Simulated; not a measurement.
The parent structure is Si in the diamond structure (space group Fd-3m, No. 227; a = 5.4338 Å).

The other end (x = 1) is Mg in the diamond structure (space group Fd-3m, No. 227; a hypothetical phase, not in the database extracts checked): 39.01 Å³/atom, gap zero; this end may not be an ambient phase.

Method: PBEsol (plane waves to 420 eV, PAW, scalar-relativistic without spin-orbit coupling).

Base values:

| Item | Result |
|---|---|
| Volume per atom | 20.05 Å³ |
| Space group | Fd-3m (No. 227) |

Now apply this change: a fraction x = 0.75 of the Si sites is given to Mg, ordered in a cell of 8 atoms (starting symmetry C2/m) and fully relaxed.

Starting cell:

```
CELL_PARAMETERS angstrom
      0.00000    -6.49648     0.00000
      0.00000     0.00000    -6.49648
      6.49648     3.24824     3.24824
ATOMIC_POSITIONS crystal
  Mg 0.75000 0.75000 0.50000
  Si 0.25000 0.25000 0.50000
  Mg 0.50000 0.00000 0.00000
  Mg 0.00000 0.50000 0.00000
  Mg 0.62500 0.62500 0.75000
  Mg 0.12500 0.12500 0.75000
  Si 0.37500 0.87500 0.25000
  Mg 0.87500 0.37500 0.25000
```

**Question.** Estimate the effect on the volume per atom.

**Answer.** The volume per atom shrinks by 0.126 Å³ (20.05 Å³ → 19.93 Å³).

**Question.** Estimate the effect on the mixing energy.

**Answer.** The mixing energy comes out as -0.66 eV/atom (to 0.01 eV only: unlike meshes or grids) (against an end that may be hypothetical).

**Question.** How does this affect the space group?

**Answer.** The space group goes from Fd-3m (No. 227) to Cmcm (No. 63).

These are small ordered cells, not random alloys; other orderings at the same x differ. No phonon test of stability was made. The final runs are not spin-polarised. Under x(Mg) = 0.75, 8 atoms, C2/m the cell changed shape so far that it is another structure.

The program is a quantum-chemistry and plane-wave code.
